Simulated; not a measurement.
Starting geometry of a relaxation of a model of amorphous Nb₂₄O₆₀, as a machine-learned potential (CHGNet) and a short ab initio anneal left it, thermal displacements included (the thermostat lags, so the frame can be far hotter than the set 300 K). It is a model cell: composition and starting density were chosen by hand, and all elements were melted together.

```yaml
crystal:
  lattice:
    - [10.89020, 0.00000, 0.00000]
    - [0.00000, 10.89020, 0.00000]
    - [0.00000, 0.00000, 10.89020]
  atoms:
    - { symbol: Nb, position: [0.33152, 0.01011, 0.65204] }
    - { symbol: Nb, position: [0.76569, 0.48666, 0.68902] }
    - { symbol: Nb, position: [0.73078, 0.95566, 0.76274] }
    - { symbol: Nb, position: [0.54719, 0.02560, 0.20117] }
    - { symbol: Nb, position: [0.50854, 0.38433, 0.99366] }
    - { symbol: Nb, position: [0.46305, 0.31920, 0.35081] }
    - { symbol: Nb, position: [0.58833, 0.79596, 0.58216] }
    - { symbol: Nb, position: [0.44269, 0.60995, 0.74711] }
    - { symbol: Nb, position: [0.65838, 0.57115, 0.38001] }
    - { symbol: Nb, position: [0.24113, 0.81912, 0.92640] }
    - { symbol: Nb, position: [0.75355, 0.24501, 0.29228] }
    - { symbol: Nb, position: [0.99304, 0.73388, 0.74194] }
    - { symbol: Nb, position: [0.85315, 0.42822, 0.01317] }
    - { symbol: Nb, position: [0.11805, 0.09899, 0.15311] }
    - { symbol: Nb, position: [0.07726, 0.39136, 0.33348] }
    - { symbol: Nb, position: [0.93659, 0.68059, 0.21476] }
    - { symbol: Nb, position: [0.51176, 0.24823, 0.70197] }
    - { symbol: Nb, position: [0.26546, 0.81555, 0.20284] }
    - { symbol: Nb, position: [0.91465, 0.21362, 0.54152] }
    - { symbol: Nb, position: [0.31977, 0.62466, 0.42144] }
    - { symbol: Nb, position: [0.16711, 0.34933, 0.00178] }
    - { symbol: Nb, position: [0.81565, 0.97982, 0.09733] }
    - { symbol: Nb, position: [0.07216, 0.90167, 0.45170] }
    - { symbol: Nb, position: [0.16693, 0.42063, 0.67244] }
    - { symbol: O, position: [0.60859, 0.85170, 0.79441] }
    - { symbol: O, position: [0.19468, 0.92383, 0.06390] }
    - { symbol: O, position: [0.49732, 0.52184, 0.89308] }
    - { symbol: O, position: [0.66746, 0.38368, 0.32611] }
    - { symbol: O, position: [0.62632, 0.11769, 0.74146] }
    - { symbol: O, position: [0.30262, 0.29336, 0.32232] }
    - { symbol: O, position: [0.06908, 0.21907, 0.26656] }
    - { symbol: O, position: [0.48160, 0.93252, 0.59151] }
    - { symbol: O, position: [0.87364, 0.10912, 0.67155] }
    - { symbol: O, position: [0.60902, 0.64441, 0.68446] }
    - { symbol: O, position: [0.84110, 0.34688, 0.15839] }
    - { symbol: O, position: [0.49706, 0.39802, 0.16094] }
    - { symbol: O, position: [0.75963, 0.12068, 0.18294] }
    - { symbol: O, position: [0.09814, 0.73940, 0.89706] }
    - { symbol: O, position: [0.85815, 0.34453, 0.65277] }
    - { symbol: O, position: [0.76509, 0.54647, 0.51196] }
    - { symbol: O, position: [0.76338, 0.98171, 0.94040] }
    - { symbol: O, position: [0.08801, 0.80074, 0.60670] }
    - { symbol: O, position: [0.76422, 0.16512, 0.45186] }
    - { symbol: O, position: [0.98551, 0.35056, 0.94696] }
    - { symbol: O, position: [0.68542, 0.36366, 0.98418] }
    - { symbol: O, position: [0.27642, 0.94476, 0.79643] }
    - { symbol: O, position: [0.80199, 0.50988, 0.85125] }
    - { symbol: O, position: [0.08244, 0.32619, 0.53668] }
    - { symbol: O, position: [0.91256, 0.32113, 0.37222] }
    - { symbol: O, position: [0.40169, 0.66793, 0.56933] }
    - { symbol: O, position: [0.60709, 0.38997, 0.71293] }
    - { symbol: O, position: [0.15187, 0.98095, 0.28568] }
    - { symbol: O, position: [0.58931, 0.72554, 0.41351] }
    - { symbol: O, position: [0.89067, 0.82413, 0.13723] }
    - { symbol: O, position: [0.20423, 0.50053, 0.45263] }
    - { symbol: O, position: [0.23298, 0.78572, 0.40511] }
    - { symbol: O, position: [0.17480, 0.33020, 0.81316] }
    - { symbol: O, position: [0.91065, 0.58829, 0.07602] }
    - { symbol: O, position: [0.45888, 0.25224, 0.88437] }
    - { symbol: O, position: [0.96791, 0.07104, 0.07349] }
    - { symbol: O, position: [0.32775, 0.73996, 0.04918] }
    - { symbol: O, position: [0.21446, 0.18438, 0.03496] }
    - { symbol: O, position: [0.88268, 0.85217, 0.79633] }
    - { symbol: O, position: [0.99142, 0.05397, 0.47052] }
    - { symbol: O, position: [0.72720, 0.89159, 0.57988] }
    - { symbol: O, position: [0.77875, 0.61440, 0.28123] }
    - { symbol: O, position: [0.67087, 0.90947, 0.20666] }
    - { symbol: O, position: [0.95300, 0.81464, 0.37600] }
    - { symbol: O, position: [0.00618, 0.54681, 0.32250] }
    - { symbol: O, position: [0.10278, 0.73305, 0.20526] }
    - { symbol: O, position: [0.28794, 0.45114, 0.99579] }
    - { symbol: O, position: [0.08291, 0.55993, 0.72472] }
    - { symbol: O, position: [0.86661, 0.63265, 0.67392] }
    - { symbol: O, position: [0.22256, 0.02212, 0.53812] }
    - { symbol: O, position: [0.33854, 0.65871, 0.25587] }
    - { symbol: O, position: [0.56262, 0.17491, 0.31026] }
    - { symbol: O, position: [0.48157, 0.49927, 0.41334] }
    - { symbol: O, position: [0.52317, 0.08497, 0.05088] }
    - { symbol: O, position: [0.33385, 0.48120, 0.70210] }
    - { symbol: O, position: [0.40841, 0.92751, 0.24179] }
    - { symbol: O, position: [0.36524, 0.72731, 0.82680] }
    - { symbol: O, position: [0.34000, 0.17720, 0.69386] }
    - { symbol: O, position: [0.11925, 0.40896, 0.16015] }
    - { symbol: O, position: [0.50350, 0.27478, 0.52689] }
```

Calculation: PBE, scalar-relativistic without spin-orbit coupling (plane waves to 420 eV, PAW). Sampling: the zone centre alone; Fermi-Dirac width 0.02 eV; no spin polarisation. The cell may change its shape at fixed volume.

Cut-offs for bonds: Nb-Nb 3.12 Å, Nb-O 2.62 Å, O-O 1.58 Å. Two cations that share two anions don't count as bonded, nor two that share one unless they lie closer than Nb-Nb 3.04 Å.

Question: What does the relaxation do?

Answer: The energy falls by 112 meV/atom in 27 steps, and the largest force component goes from 3.46 to 0.020 eV/Å. The calculation finished and met its thresholds. Stress components of up to 0.7 GPa stay. Mean coordination at one set of cut-offs (metal atoms count anions alone where O, N, F or Cl are present): Nb 5.42 to 5.38, O 2.17 to 2.15. A later run seeded with moments lost them.

Question: How do the atoms move (Å, apart from the cell's own change and a common shift)?

Answer: 
| atom | dx | dy | dz |
|---|---|---|---|
| O45 | -0.35 | 1.04 | 0.64 |
| O47 | -0.03 | -1.17 | 0.02 |
| O67 | -0.39 | 0.01 | -1.03 |
| O60 | -0.32 | 0.02 | 1.04 |
| O31 | 0.81 | -0.36 | 0.21 |
| O78 | -0.83 | 0.07 | 0.09 |
| O76 | -0.74 | -0.26 | 0.06 |
| O25 | 0.14 | 0.74 | -0.22 |
| O73 | -0.14 | -0.15 | 0.75 |
| O44 | 0.23 | 0.64 | 0.30 |
| O62 | -0.73 | -0.10 | -0.01 |
| O59 | 0.52 | 0.45 | -0.06 |
| Nb3 | 0.39 | 0.51 | -0.06 |
| O41 | 0.40 | 0.49 | -0.10 |
| O37 | -0.57 | -0.13 | 0.25 |
| O30 | 0.02 | 0.42 | 0.44 |
| O74 | -0.14 | -0.48 | 0.34 |
| O29 | 0.28 | 0.41 | -0.33 |
| O36 | -0.28 | -0.47 | 0.09 |
| O51 | -0.07 | 0.52 | -0.16 |
| O34 | -0.16 | 0.47 | 0.20 |
| O49 | 0.40 | -0.25 | -0.16 |
| Nb15 | 0.42 | -0.21 | -0.01 |
| O52 | 0.01 | -0.46 | 0.05 |
| O46 | 0.27 | 0.16 | 0.32 |
| O83 | 0.35 | -0.20 | 0.17 |
| O39 | 0.09 | 0.08 | -0.41 |
| O81 | -0.30 | -0.07 | -0.30 |
| Nb7 | 0.16 | 0.34 | 0.19 |
| O42 | -0.37 | -0.19 | -0.11 |
| O70 | 0.02 | -0.18 | -0.38 |
| O53 | 0.20 | 0.15 | 0.34 |
| O27 | -0.11 | 0.38 | 0.08 |
| O48 | 0.15 | -0.36 | 0.10 |
| O35 | 0.01 | -0.32 | -0.24 |
| Nb5 | -0.27 | 0.27 | 0.08 |
| Nb14 | -0.12 | -0.32 | 0.19 |
| Nb4 | -0.34 | 0.02 | -0.18 |
| Nb13 | -0.32 | 0.16 | 0.08 |
| O82 | 0.35 | 0.02 | -0.11 |
| Nb11 | 0.35 | 0.06 | -0.05 |
| O79 | 0.13 | -0.25 | -0.21 |
| O71 | 0.19 | -0.27 | -0.05 |
| Nb17 | 0.21 | 0.22 | -0.16 |
| Nb19 | 0.22 | -0.24 | -0.04 |
| O65 | 0.22 | 0.23 | 0.07 |
| O58 | -0.30 | 0.10 | -0.10 |
| O63 | 0.12 | 0.17 | -0.25 |
| O72 | 0.04 | -0.12 | -0.29 |
| O69 | 0.00 | -0.20 | -0.22 |
| O68 | 0.07 | -0.25 | -0.14 |
| O43 | 0.26 | 0.02 | -0.06 |
| O33 | 0.24 | 0.07 | 0.10 |
| O56 | -0.09 | -0.25 | -0.03 |
| O77 | 0.06 | 0.14 | -0.22 |
| Nb22 | -0.24 | -0.09 | -0.01 |
| Nb21 | -0.13 | -0.10 | -0.19 |
| Nb18 | -0.03 | -0.22 | 0.12 |
| O38 | 0.01 | 0.11 | -0.21 |
| O80 | -0.14 | -0.18 | -0.04 |
| Nb2 | 0.10 | -0.20 | 0.04 |
| O54 | -0.17 | 0.10 | -0.11 |
| Nb16 | 0.13 | -0.15 | 0.10 |
| O64 | 0.11 | -0.19 | -0.03 |
| O84 | 0.17 | 0.11 | -0.08 |
| Nb23 | 0.07 | -0.20 | -0.04 |
| O32 | -0.16 | 0.04 | -0.12 |
| O66 | -0.14 | 0.13 | -0.07 |
| O57 | -0.13 | -0.08 | -0.11 |
| O40 | -0.13 | -0.01 | 0.13 |
| O75 | 0.15 | -0.11 | 0.01 |
| Nb1 | 0.06 | 0.00 | 0.17 |
| Nb24 | 0.07 | -0.08 | -0.13 |
| O55 | -0.12 | 0.02 | 0.10 |
| Nb20 | 0.05 | -0.14 | 0.05 |
| Nb9 | 0.02 | 0.08 | 0.11 |
| O28 | 0.06 | -0.11 | 0.03 |
| Nb6 | 0.05 | 0.02 | -0.10 |
| O50 | -0.07 | 0.07 | -0.04 |
| Nb10 | 0.06 | 0.07 | 0.02 |
| O26 | -0.05 | 0.08 | -0.02 |
| Nb8 | 0.01 | -0.08 | -0.03 |
| Nb12 | -0.05 | -0.04 | -0.02 |
| O61 | 0.03 | 0.02 | -0.04 |
